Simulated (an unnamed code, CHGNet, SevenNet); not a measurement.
**GeS₂ (I-42d, No. 122, 6 atoms in the cell; start mp-7582): properties by level of theory**

| level (code) | lattice constant a (Å) | lattice parameter c (Å) |
|---|---|---|
| CHGNet-r²SCAN | 5.596 | 9.324 |
| SevenNet-0 | 5.768 | 9.045 |
| SevenNet-l3i5 | 5.759 | 9.170 |
| LDA (unnamed code) | 5.371 | 9.158 |
| PBE (unnamed code) | 5.802 | 9.098 |
| PBE-D3(BJ) (unnamed code) | 5.457 | 9.282 |

Caveats: the relaxation could not lower the start's symmetry, so the cell can be a saddle point above a distorted one (CHGNet-r²SCAN, SevenNet-0, SevenNet-l3i5, LDA, PBE, PBE-D3(BJ)). The unnamed code's density-functional and Hartree–Fock values are scalar-relativistic unless marked +SOC, with PAW data made under PBE.

Computed values are for the static lattice.

A start named mp-… is a Materials Project structure, which need not be a measured phase.

The unnamed code is a quantum-chemistry and plane-wave program.
